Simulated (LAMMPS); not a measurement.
One boundary with several potentials: a symmetric tilt boundary about [001] in Cu (fcc), boundary plane (12 7 0) of one grain on (12 -7 0) of the other, Σ193.

Interatomic potentials used:
- EAM-type AlCu.eam.alloy: classical force field (static), pair style eam/alloy, file AlCu.eam.alloy (LAMMPS); Cai and Ye, Phys Rev B, 54, 8398-8410 (1996)
- EAM-type CuNi.eam.alloy: classical force field (static), pair style eam/alloy, file CuNi.eam.alloy (LAMMPS); Onat and Durukanoglu, J Phys Cond Matt, 26, 035404 (2014)
- EAM-type Cu_mishin1.eam.alloy: classical force field (static), pair style eam/alloy, file Cu_mishin1.eam.alloy (LAMMPS); Mishin, Phys Rev B, 63, 224106 (2001)
- EAM-type smf7: classical force field (static), pair style eam, the elements' _smf7.eam files (smf7) (LAMMPS); Foiles, Phys Rev B 32, 7685 (1985)
- EAM-type universal-3 set of Foiles, Baskes and Daw: classical force field (static), pair style eam, the elements' _u3.eam files (universal-3 set of Foiles, Baskes and Daw) (LAMMPS); Foiles et al, Phys Rev B, 33, 7983 (1986)

```
potential                                               energy  excess volume  lattice constant
--------------------------------------------------  ----------  -------------  ----------------
EAM-type AlCu.eam.alloy                             0.859 J/m²         0.28 Å           3.615 Å
EAM-type CuNi.eam.alloy                             0.863 J/m²         0.28 Å           3.615 Å
EAM-type Cu_mishin1.eam.alloy                       0.886 J/m²         0.27 Å           3.615 Å
EAM-type smf7                                       0.852 J/m²         0.28 Å           3.615 Å
EAM-type universal-3 set of Foiles, Baskes and Daw  0.865 J/m²         0.26 Å           3.615 Å
```
